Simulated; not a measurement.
# SrO under a change: biaxial strain −0.83 %, plane normal [111], relaxed out of plane

The parent structure is SrO in the rock salt structure (space group Fm-3m, No. 225; a = 5.122 Å). Axes: x, y, z lie along the cube axes.

Perturbation: compressive biaxial strain of 0.83 % in the plane normal to [111], as in epitaxy on a mismatched substrate; the out-of-plane cell vector and the atoms relax.

Calculations: PBEsol, no SOC. Settings: 11×11×11 k-points, 0.05 eV Fermi–Dirac smearing.

- Volume per atom = 16.62 Å³ (base 16.80 Å³)
- Shortest interatomic distance = 2.552 Å (base 2.561 Å)
- Energy relative to the base (free energy F) = +1.3 meV/atom
- Pressure (mean of the normal stresses, compression positive) = 1.05 GPa (base 0.00 GPa)
- Band gap = 3.18 eV (base 3.20 eV)
- Gap character = indirect, Γ → F
- Smallest direct gap = 3.24 eV (base 3.26 eV)
- Electron mass = 1.2 mₑ along k, 0.39 mₑ across (at X) (base 1.2 mₑ along k, 0.39 mₑ across (at X))
- Valence-band top at Γ (three highest levels, from the VBM) = 0.00, 0.00, -0.03 eV (base 0.00, 0.00, 0.00 eV)
- Valley order (the lowest conduction-band minima on the path, energy above the VBM, named in the base's zone) = X along [010] 3.18 eV; Γ 4.00 eV (base X along ⟨100⟩ 3.20 eV; Γ 3.93 eV)
- Out-of-plane strain = +0.57 %
- Ratio −ε⊥/ε∥ = 0.68
- Mean in-plane stress (compression positive) = +1.6 GPa

Final structure (turned so that z lies along the plane normal):

```
CELL_PARAMETERS angstrom
      3.59204     0.00000     0.00000
      1.79602     3.11080     0.00000
      1.79602    -1.03693     2.97420
ATOMIC_POSITIONS crystal
  Sr 0.00000 0.00000 0.00000
  O  0.00000 0.50000 0.50000
```

Cost of the whole job for the changed cell (relaxation, final SCF and bands): very roughly 20 core-seconds.

Effective masses come from finite differences of ±0.01 Å⁻¹. Along k means along the line from Γ to the band edge. No phonon test of stability was made. Labels are those of the standard path for the cell's own space group.
